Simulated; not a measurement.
Several settings converged on N2 (P4_2/mnm, 4 atoms in the cell)

```yaml
crystal:
  lattice:
    - [4.10448, 0.00000, 0.00000]
    - [0.00000, 4.10448, 0.00000]
    - [0.00000, 0.00000, 5.37264]
  atoms:
    - { symbol: N, position: [0.90428, 0.90428, 0.00000] }
    - { symbol: N, position: [0.09572, 0.09572, 0.00000] }
    - { symbol: N, position: [0.59572, 0.40428, 0.50000] }
    - { symbol: N, position: [0.40428, 0.59572, 0.50000] }
```

Base method: LDA (PW92), default PAW files made with PBE (plane waves).

Base settings: basis.ecutwfc = 420 eV; kpoints.mp_grid.grid = 6 6 5; hamiltonian.xc = lda; hamiltonian.pseudopotentials = {kind: paw} (the program's default PAW files); scf.occupations.method = fixed.

Core times come from one kind of shared machine, to one figure; runs under 30 s give none.

**Zone-centre phonons against the cutoff**

In this ladder: phonons.method = dfpt; phonons.dielectric = true; phonons.rigid_motions = translations.

The mesh stays at the base's, so the ladder's end is converged at best in this setting alone.

Frequencies are those of the unrelaxed cell, without the LO-TO term of polar crystals.

Only quantities that move along the ladder and can be compared are tabulated.

A negative frequency stands for an imaginary one.

| basis.ecutwfc | highest zone-centre frequency (cm⁻¹) | lowest optical frequency (cm⁻¹) | mean ε∞ | core time / last (rough) |
|---|---|---|---|---|
| 210 eV | 2306.2 | 87.4 | 1.642 | – |
| 250 eV | 2183.3 | 46.8 | 1.629 | – |
| 295 eV | 2192.9 | -23.4 | 1.627 | 0.3 |
| 355 eV | 2226.7 | 28.0 | 1.626 | 0.5 |
| 420 eV | 2236.2 | 23.3 | 1.626 | 0.6 |
| 505 eV | 2236.4 | 24.1 | 1.626 | 0.7 |
| 630 eV | 2234.9 | 24.1 | 1.626 | 1 |

Coarsest basis.ecutwfc that holds the lowest optical frequency within 5 cm⁻¹ of the last step, with all finer ones: 355 eV; the step before is off by 48 cm⁻¹.

Coarsest basis.ecutwfc that holds the mean ε∞ within 0.01 of the last step, with all finer ones: 250 eV; the step before is off by 0.016.

Coarsest basis.ecutwfc that holds the highest zone-centre frequency within 10 cm⁻¹ of the last step, with all finer ones: 355 eV; the step before is off by 42 cm⁻¹.

**The force threshold of a relaxation**

On N2 (Amm2, 4 atoms in the cell): one atom moved by 0.15 angstrom.

In this ladder: relax = atoms. The largest force left is the length of an atom's force vector, which can exceed the threshold while each Cartesian component lies below it.

The mesh stays at the base's, so the ladder's end is converged at best in this setting alone.

Only quantities that move along the ladder and can be compared are tabulated.

```tsv
relax.f_tol	largest force left (eV/Å)	relaxation steps
0.2 eV/Å	0.0653	4
0.1 eV/Å	0.0654	4
0.05 eV/Å	0.0654	4
0.03 eV/Å	0.0042	5
0.02 eV/Å	0.0045	5
0.01 eV/Å	0.0047	6
0.005 eV/Å	0.0062	8
0.002 eV/Å	0.0010	9
0.001 eV/Å	0.0000	11
```

Coarsest relax.f_tol that holds the largest force left within 0.01 eV/Å of the last step, with all finer ones: 0.03 eV/Å; the step before is off by 0.065 eV/Å.

**The q mesh of the phonons**

In this ladder: kpoints.mp_grid.grid = 6 6 6; phonons.method = dfpt; phonons.dielectric = true; phonons.rigid_motions = translations.

Only quantities that move along the ladder and can be compared are tabulated.

Thermal sums run over frequencies interpolated from this q mesh.

| phonons.qmesh | zero-point energy (meV/atom) | vibrational free energy at 300 K (meV/atom) | core time / last (rough) |
|---|---|---|---|
| 1 1 1 | 89.13 | -18.10 | 0.2 |
| 2 2 2 | 89.43 | -10.21 | 0.5 |
| 3 3 3 | 89.44 | -10.10 | 1 |

Coarsest phonons.qmesh that holds the zero-point energy within 0.2 meV/atom of the last step, with all finer ones: 2 2 2; the step before is off by 0.31 meV/atom.

Coarsest phonons.qmesh that holds the vibrational free energy at 300 K within 2 meV/atom of the last step, with all finer ones: 2 2 2; the step before is off by 8.0 meV/atom.

On the base run: the starting cell comes from a database of computed structures (which also holds hypothetical and non-ambient phases and stackings), without a prior relaxation at this level. Its lattice was rescaled by up to half a per cent. In the base run, with a pressure of about -4 GPa the cell is away from its equilibrium volume at this level. In the base run, forces exceed 1 eV/Å.

Keys are those of the program.
